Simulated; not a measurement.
**S on the 1x1 (0001) surface of hexagonal WC (cut with top plane W), one in a 2x2 cell, started at the site 'over C at depth 1.4 Å'**

Host crystal: hexagonal WC, a metal or without a clear band gap (PBE).

Method: PBE (plane waves to 420 eV, PAW).

Model: 29-atom slab, 8.4 Å thick at the start under the adsorbate (thin: gaps and levels are the slab's own), 6x6x1 mesh, Fermi-Dirac 0.1 eV, dipole correction, 12 atoms held, the rest relaxed; start symmetry kept, larger cells not searched; no spin, no spin-orbit, no U, no dispersion correction. At the end it is bonded to 3 W. In PBE it is, or lies within 0.03 eV of, the lowest of the starts that converged.

```yaml
adsorption energy against ⅛ S8(g): -338 kJ/mol
work_function_of_the_top_face: 5.03 eV
change_of_the_work_function: 0.13 eV
change_of_the_step_from_the_bottom_to_the_top_vacuum_level_against_the_clean_slab: 0.13 eV
energy_released_by_relaxation: 1.15 eV
height of the binding atom over the mean of the host atoms within 0.3 Å of the top one: 171.5 pm
nearest_host_atoms_of_the_binding_atom: W at 2.43 Å, W at 2.43 Å, W at 2.43 Å
largest_move_of_a_host_atom: 0.04 Å
cost: very roughly 9 core-minutes
```

A negative adsorption energy means that the adsorbate is more stable on the surface than in its reference.
